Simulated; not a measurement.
ZnTe under load (space group F-43m), r2SCAN with spin-orbit coupling, rigid bands run with an electronic-structure code. Condition of this run: hydrostatic pressure 5 GPa (the target of the relaxation). Band gap 1.95 eV, N_c = 1.88e18 cm⁻³ and N_v = 1.38e19 cm⁻³ at 300 K, conductivity masses of 0.160 mₑ (electrons) and 0.421 mₑ (holes). Take k_BT = 0.02585 eV.

### Question
What thermal injection velocity √(2k_BT/πm) limits a ballistic channel?

### Answer
1.35e7 cm/s for electrons and 8.29e6 cm/s for holes, a ratio of √(m_h/m_e) = 1.62, for dilute carriers.

### Question
A film of it is 5 nm thick. Estimate the confinement energies in an infinite well.

### Answer
ħ²π²/(2m t²) = 0.376 eV·nm²/(m/mₑ × t²) gives 94.0 meV for electrons and 35.7 meV for holes, so the gap would widen to about 2.08 eV. Finite barriers and nonparabolic bands lower this, and with several valleys or bands the heaviest mass along the normal sets the lowest level, not this average.

### Question
Find the intrinsic carrier density and the intrinsic Fermi level.

### Answer
n_i = √(N_c N_v) exp(−E_g/2k_BT) = 5.09e18 × exp(−37.71) = 2.1e2 cm⁻³. The level lies (k_BT/2) ln(N_v/N_c) = 26 meV from mid-gap (positive towards the conduction band). Each 0.1 eV added to the gap lowers n_i by a factor of 6.9.

Rigid bands with the computed gap; masses take one relaxation time for all states.
